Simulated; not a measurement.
Take Pd in the fcc (Cu type) structure (space group Fm-3m, No. 225; relaxed with 0.1 eV smearing) as the base.

```xyz
1
Lattice="0.0000 1.9727 1.9727 1.9727 0.0000 1.9727 1.9727 1.9727 0.0000" Properties=species:S:1:pos:R:3 pbc="T T T"
Pd     0.0000     0.0000     0.0000
```

Cartesian axes are those of the cell as printed.

The values are results of PBE/PAW, scalar-relativistic without spin-orbit coupling, not measurements.

Before the change:

| Item | Value |
|---|---|
| Pressure | 0.0 GPa |

It is then changed as follows: the cell is stretched by 0.50 % along z with no lateral relaxation, atoms relaxed at fixed cell.

Question: How does this affect the pressure?

Answer: The pressure (mean of the normal stresses, compression positive) goes from zero to -0.8 GPa.

The cells carry an imposed strain or load. Whether these cells are dynamically stable was not tested. All final runs are without spin polarisation.
